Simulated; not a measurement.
Take ZnS in the wurtzite structure (space group P6_3mc, No. 186; a = 3.845 Å, c = 6.306 Å) as the base. Axes: x lies along a and z along c of the hexagonal cell.

The values are results of PBE, no spin-orbit coupling, not measurements.

Before the change:

The band gap is 2.08 eV and the pressure is 0.00 GPa. The valence-band top at Γ comes out as 0.00, 0.00, -0.07 eV.

Perturbation: the cell is stretched by 0.70 % along y with no lateral relaxation, atoms relaxed at fixed cell.

Problem. What happens to the band gap?

Solution. The band gap shrinks by 0.04 eV to 2.04 eV.

Problem. What does the calculation give for the pressure after the change?

Solution. The pressure (mean of the normal stresses, compression positive) goes from zero to -0.47 GPa.

Problem. What does the calculation give for the valence-band top at Γ after the change?

Solution. The valence-band top at Γ (three highest levels, from the VBM) changes from 0.00, 0.00, -0.07 eV to 0.00, -0.03, -0.07 eV.

The cells carry an imposed strain or load. No phonon test of stability was made.
